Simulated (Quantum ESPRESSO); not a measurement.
## Do energy and pressure agree? Two volumes of GaN (R3m, 2 atoms in the cell)

```xyz
2
Lattice="0.0000 2.2487 2.2487 2.2487 0.0000 2.2487 2.2487 2.2487 0.0000" Properties=species:S:1:pos:R:3 pbc="T T T"
Ga     0.0289     0.0289     0.0289
N      1.1243     1.1243     1.1243
```

Method: PBE, PseudoDojo standard norm-conserving (PBE) pseudopotentials (plane waves; Quantum ESPRESSO).

Settings: ecutwfc = 204 Ry; occupations = smearing; smearing = fd; degauss = 0.00147 Ry; potentials = {Ga: Ga.upf, N: N.upf}; K_POINTS = automatic 5 5 5 0 0 0; conv_thr = 1e-09 Ry; mixing_beta = 0.7. This cutoff ends a ladder whose last two steps agree within 1 meV/atom.

The second cell is the first with its lattice scaled by 0.98, at the same fractional positions.

The starting cell has typed, rounded lattice constants, without a prior relaxation at this level. Its lattice was rescaled by up to half a per cent. One atom was moved a little off its site on purpose.

| cell | volume (Å³/atom) | pressure (GPa) | F less the first cell's (meV/atom) |
|---|---|---|---|
| first | 11.3709 | 6.64 | 0.00 |
| second | 10.7022 | 20.50 | ? |

Problem. Estimate the energy of the second cell from the pressures, and the bulk modulus between the two volumes.

Solution. With P = −dF/dV, the trapezoid gives ΔF ≈ −(P₁ + P₂)/2 · ΔV = −(13.570 GPa) · (-0.6687 Å³) = 56.64 meV/atom (1 eV/Å³ = 160.22 GPa). The modulus at fixed fractional positions is B = −ΔP/Δln V = 229 GPa, a mean over the interval; zero pressure lies outside it, so this is not the modulus at equilibrium. P(V) is curved, so the trapezoid lies high by about |ΔV|³·B·(1 + B′)/(12·V̄²) = 1.46 meV/atom for an assumed B′ = 4, which leaves 55.18 meV/atom. The runs gave 55.18 meV/atom, a miss of 0.00 meV/atom. Cases were kept where this miss is small, so the page shows the method and is no test of it.

Left out of this page: 14 runs of the series outside the window shown, repeating another row's setting, or not comparable.
